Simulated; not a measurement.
A self-consistent single point of a (001) slab of Ru (cut from a parent of space group no. 194; 4 atoms in the cell) with the unnamed code.

Computed with PBE (plane waves, PAW; the unnamed code).

```yaml
crystal:
  lattice:
    - [2.70187, 0.00000, 0.00000]
    - [-1.35093, 2.33989, 0.00000]
    - [0.00000, 0.00000, 20.40070]
  atoms:
    - { symbol: Ru, position: [0.66667, 0.33333, 0.34313] }
    - { symbol: Ru, position: [0.33333, 0.66667, 0.44771] }
    - { symbol: Ru, position: [0.66667, 0.33333, 0.55229] }
    - { symbol: Ru, position: [0.33333, 0.66667, 0.65687] }
```

Reference input (self-consistent single point, DFT, PBE, plane waves, default PAW files): basis.ecutwfc = 420 eV; kpoints.mp_grid.grid = 13 13 1; hamiltonian.xc = pbe; hamiltonian.pseudopotentials = {kind: paw} (the program's default PAW files); scf.occupations.method = fermi_dirac; scf.occupations.width = 0.1 eV. This run's input differs from it in these lines:

Unnamed-code input:
```diff
@@ -14,3 +14,3 @@
 kpoints:
-  mp_grid: { grid: [13, 13, 1] }
+  mp_grid: { grid: [14, 14, 1] }
 hamiltonian:
```

Output, abridged:

```
SCF iter   1: F=—  HF=-23512.712831 eV  |F-HF|=—  |Δ(HF+E_count)|=         —  Δρ=7.89e-3  dr2=2.75e-1  ethr=1.77e-3  ⟨swp⟩=7.4  Hψ=4065  notcnv=0
all-band conjugate gradients solve this SCF's bands
preconditioner: auto → LDOS
SCF iter   2: F=—  HF=-23512.711345 eV  |F-HF|=—  |Δ(HF+E_count)|=   1.49e-3  Δρ=2.56e-3  dr2=1.41e-2  ethr=4.29e-4  ⟨swp⟩=1.3  Hψ=1154  notcnv=0
   [... lines left out ...]
SCF iter   5: F=—  HF=-23512.709710 eV  |F-HF|=—  |Δ(HF+E_count)|=   1.75e-5  Δρ=8.41e-5  dr2=1.94e-5  ethr=2.82e-7  ⟨swp⟩=2.5  Hψ=1546  notcnv=0
SCF iter   6: F=—  HF=-23512.709650 eV  |F-HF|=—  |Δ(HF+E_count)|=   5.97e-5  Δρ=3.28e-5  dr2=2.17e-6  ethr=3.04e-8  ⟨swp⟩=2.6  Hψ=1550  notcnv=0
SCF iter   7: F=—  HF=-23512.709650 eV  |F-HF|=—  |Δ(HF+E_count)|=   1.15e-7  Δρ=1.08e-5  dr2=1.52e-7  ethr=3.39e-9  ⟨swp⟩=2.6  Hψ=1539  notcnv=0
SCF iter   8: F=-23512.709650 eV  HF=-23512.709650 eV  |F-HF|=2.36e-8  |Δ(HF+E_count)|=   2.36e-7  Δρ=3.46e-6  dr2=1.28e-8  ethr=1.56e-10  ⟨swp⟩=7.8  Hψ=4199  notcnv=0
SCF 1 converged in 8 iterations: F = -23512.709650 eV  dr2 = 1.28e-8
Free energy (F): -23512.709650 eV
Internal energy: -23512.545309 eV  (E = F + TS)
E sigma→0 (E₀):  -23512.627480 eV
Entropy (-TS):   -0.164341 eV (-41.085 meV/atom)
Fermi energy:    7.031694 eV
--- Forces (eV/Å), atoms counted from 1 ---
  atom   1  Ru     0.00000000    -0.00000000     0.45479873
  atom   2  Ru     0.00000000    -0.00000000    -0.62329643
  atom   3  Ru    -0.00000000     0.00000000     0.62329643
  atom   4  Ru    -0.00000000     0.00000000    -0.45479873
--- Stress (GPa, compression-positive) ---
       -2.178255       0.000000       0.000000
        0.000000      -2.178255      -0.000000
        0.000000      -0.000000      -1.963848
  P = ⅓ Tr σ = -2.1068 GPa (-21.068 kbar)
  The stress holds the Pulay correction. Without it, at fixed plane waves, as pw.x and ABINIT print it: P = -2.1367 GPa
```

The run converged in 8 iterations. Against the reference run the free energy rises by 2.2 meV/atom and the largest force goes from 0.584 to 0.623 eV/Å.

The starting cell has typed, rounded lattice constants, without a prior relaxation at this level. The slab is cut from that crystal, and its faces are unrelaxed. Its lattice was rescaled by up to half a per cent. Spin polarisation is off.
